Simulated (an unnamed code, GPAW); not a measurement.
A GPAW input for a self-consistent single point of PtS (P1, 4 atoms in the cell) (DFT PBEsol, plane waves, GPAW PAW datasets PBEsol (made by gpaw-setup)):

```python
from ase import Atoms
from ase.units import GPa
from gpaw import GPAW

atoms = Atoms(['Pt', 'Pt', 'S', 'S'],
              cell=[[3.494460, 0.000000, 0.000000],
                    [0.000000, 3.494460, 0.000000],
                    [0.000000, 0.000000, 6.116290]],
              scaled_positions=[[0.508662, 0.008311, 0.499439],
                                [-0.016161, 0.492177, 0.017441],
                                [-0.010781, 0.001527, 0.729234],
                                [0.018281, -0.002015, 0.253886]],
              pbc=True)

calc = GPAW(mode={'name': 'pw', 'ecut': 600},
            xc='PBEsol',
            kpts={'size': (6, 6, 4), 'gamma': True},
            occupations={'name': 'fermi-dirac', 'width': 0.02},
            nbands=-6,
            convergence={'bands': -4},
            symmetry={'symmorphic': False, 'tolerance': 0.0005},
            maxiter=120)

atoms.calc = calc

energy = atoms.get_potential_energy()
print('Energy (eV):', round(energy, 6))
forces = atoms.get_forces()
print('Forces (eV/Ang):')
print(forces.round(5))
stress = atoms.get_stress()
print('Stress (GPa, Voigt):', (stress / GPa).round(4))
```

**Question.** Write the same calculation as an input for the unnamed code.

**Answer.** One input that does it (others would too):

Unnamed-code input:
```yaml
crystal:
  lattice:
    - [3.494460, 0.000000, 0.000000]
    - [0.000000, 3.494460, 0.000000]
    - [0.000000, 0.000000, 6.116290]
  atoms:
    - { symbol: Pt, position: [0.508662, 0.008311, 0.499439] }
    - { symbol: Pt, position: [-0.016161, 0.492177, 0.017441] }
    - { symbol: S, position: [-0.010781, 0.001527, 0.729234] }
    - { symbol: S, position: [0.018281, -0.002015, 0.253886] }
basis:
  ecutwfc: 420.0
kpoints:
  mp_grid: { grid: [6, 6, 4] }
hamiltonian:
  xc: pbesol
  pseudopotentials: { paw: { folder: ./paw }, kind: paw }
scf:
  occupations: { method: fermi_dirac, width: 0.02 }
output:
  forces: true
  eigenvalues: true
  stress: true
```

Basis, cutoffs, solver keys and any potentials are the target program's own. This input uses DFT, PBEsol, plane waves, PAW files made with PBE.

The starting cell comes from a database of computed structures (which also holds hypothetical and non-ambient phases and stackings), without a prior relaxation at this level. Its atoms were displaced at random from the sites of space group no. 131.
